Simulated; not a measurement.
# What isotropic strain +1.10 % does to HgSe

The reference is HgSe in the zinc blende structure (space group F-43m, No. 216; a = 6.1332 Å).

It is then changed as follows: an isotropic linear strain of +1.10 %; the atoms relax in the strained cell.

Calculations: Kohn–Sham DFT with the PBEsol functional, run with PAW and 420 eV plane waves, without spin-orbit coupling, earlier PAW set. Settings: 9×9×9 k-points, 0.05 eV Fermi–Dirac smearing.

The volume per atom increases by 0.96 Å³ to 29.80 Å³ and the space group is still F-43m (No. 216). The shortest interatomic distance increases by 0.029 Å (2.656 Å → 2.685 Å) and the energy goes up by 4.9 meV/atom. The pressure goes from zero to -1.6 GPa and the band gap stays zero.

Final structure:

```
CELL_PARAMETERS angstrom
      0.00000     3.10033     3.10033
      3.10033     0.00000     3.10033
      3.10033     3.10033     0.00000
ATOMIC_POSITIONS crystal
  Se 0.25000 0.25000 0.25000
  Hg 0.00000 0.00000 0.00000
```

The mesh was chosen for an insulator and is coarse for the gapless case. With Hg present, leaving out spin-orbit coupling can change the band edges. Stability against distortions was not tested. All final runs are without spin polarisation. The zero gap is a property of zinc blende HgSe, a semimetal with inverted bands: the s-like level lies below the p-like ones at Γ, and the highest filled and lowest empty levels touch there by symmetry.
